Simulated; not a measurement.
**A computed series for KTaO3: response to strain**

Base system: KTaO3 in the cubic perovskite structure (space group Pm-3m, No. 221; a = 3.9520 Å). Axes: x, y, z lie along the cube axes.

Strains are applied to the cell and any free atomic positions relax; under biaxial strain the out-of-plane vector relaxes too.

Calculations: Kohn–Sham DFT with the LDA functional, run with PAW and 420 eV plane waves, spin-orbit coupling left out.

Notes on the quantities. energy relative to the base: free energy F.

| biaxial strain, plane normal [001], relaxed out of plane (%) | energy relative to the base (meV/atom) |
|---|---|
| -3 | 42.0 |
| -2.4 | 26.3 |
| -1.8 | 14.5 |
| -0.6 | ? |
| 0 | 0.0 |

Q: Fit ΔE = Aε² + Bε³ (ε in %) to the rows shown and predict the withheld row.

A: Least squares on the printed values gives A = 4.18 and B = -0.16 meV/atom (largest residual 0.0 meV/atom); this predicts 1.5 meV/atom, and the run gives 1.6 meV/atom, in agreement.

Whether these cells are dynamically stable was not tested.
